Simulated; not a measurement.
# A computed series for CsSnI3: pressure series

Base system: CsSnI₃ in the cubic perovskite structure (space group Pm-3m, No. 221).

```yaml
crystal:
  lattice:
    - [6.03051, 0.00000, 0.00000]
    - [0.00000, 6.03051, 0.00000]
    - [0.00000, 0.00000, 6.03051]
  atoms:
    - { symbol: Cs, position: [0.00000, 0.00000, 0.00000] }
    - { symbol: Sn, position: [0.50000, 0.50000, 0.50000] }
    - { symbol: I, position: [0.50000, 0.00000, 0.50000] }
    - { symbol: I, position: [0.00000, 0.50000, 0.50000] }
    - { symbol: I, position: [0.50000, 0.50000, 0.00000] }
```

Cell and atoms are relaxed at each pressure.

The values are results of LDA (PAW, scalar-relativistic without spin-orbit coupling), not measurements.

Notes on the quantities. enthalpy: H = E + PV relative to the base's energy.

```json
[
 {"change": "base", "band gap": "zero", "shortest interatomic distance": "3.015 Å", "enthalpy": "–"},
 {"change": "pressure −2 GPa", "band gap": "0.47 eV", "shortest interatomic distance": "3.146 Å", "enthalpy": "-0.58 eV/atom"},
 {"change": "pressure −1 GPa", "band gap": "0.16 eV", "shortest interatomic distance": "3.070 Å", "enthalpy": "-0.28 eV/atom"},
 {"change": "pressure 0.3 GPa", "band gap": "zero", "shortest interatomic distance": "3.001 Å", "enthalpy": "+0.08 eV/atom"},
 {"change": "pressure 0.7 GPa", "band gap": "zero", "shortest interatomic distance": "___", "enthalpy": "+0.19 eV/atom"},
 {"change": "pressure 1.5 GPa", "band gap": "zero", "shortest interatomic distance": "2.954 Å", "enthalpy": "+0.40 eV/atom"},
 {"change": "pressure 3 GPa", "band gap": "zero", "shortest interatomic distance": "2.908 Å", "enthalpy": "+0.77 eV/atom"},
 {"change": "pressure 5 GPa", "band gap": "zero", "shortest interatomic distance": "2.858 Å", "enthalpy": "+1.25 eV/atom"},
 {"change": "pressure 7.5 GPa", "band gap": "zero", "shortest interatomic distance": "2.808 Å", "enthalpy": "+1.82 eV/atom"},
 {"change": "pressure 10 GPa", "band gap": "zero", "shortest interatomic distance": "2.768 Å", "enthalpy": "+2.36 eV/atom"}
]
```

Problem. Some entries are withheld; estimate them.

Solution. 
- pressure 0.7 GPa, shortest interatomic distance: 2.985 Å

Spin-orbit coupling, missing from the scalar runs, can matter with I. Load acts through the strain it causes; cell and atoms are relaxed under it. Stability against distortions was not tested. Competing high-pressure phases were not computed. All final runs are without spin polarisation. Many cubic perovskites are stable only at high temperature; tilts and polar distortions were not tested. A zero or small gap of CsSnI3 can be the functional's error rather than a property of the material.
